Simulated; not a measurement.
Defect migration in ZnF2 (P4_2/mnm): Zn vacancy, charge state -2. All values below come from PBE, PAW (plane waves to 420 eV).

Cell of 72 host sites held at the relaxed PBE lattice; the Γ point alone; Fermi-Dirac width 0.01 eV, spin-restricted; finite-size errors left in. Energies are static. The charge state is imposed; whether it is stable for some Fermi level was not computed. Forms of the defect that were not tried may lie lower.

The step: a nearby Zn atom hops onto the vacant site; the atom moves 3.01 Å along (0.00, 0.00, -0.95) of the unit cell; the moving atom starts with neighbours 2 F at 1.96, 2 F at 2.11, 2 F at 2.13 Å and ends with 2 F at 1.96, 2 F at 2.11, 2 F at 2.13 Å. On the band's own sampling the forward barrier is 0.89 eV. Harmonic modes of the moving Zn atom alone, all others held, come from finite differences of 0.015 Å. The saddle point's order was not checked, and it lies on a symmetry element of the cell, where a band can be held.

Q: Give the atom's modes at both geometries.

A: start 5.2, 6.3, 6.5 THz; saddle point 0.5i, 7.3 and 8.8 THz.

Q: What attempt frequency and zero-point change of the barrier follow from these modes alone, and what classical rate at 1000 K?

A: ν = (5.2 × 6.3 × 6.5) / (7.3 × 8.8) ≈ 3.3 THz. The zero-point energy changes the barrier by h/2 × (16.0 − 18.0) THz = -0.004 eV. The classical rate is ν exp(−0.89/0.0862) ≈ 1e8 s⁻¹. One atom's modes give a rough prefactor, not that of the whole cell.
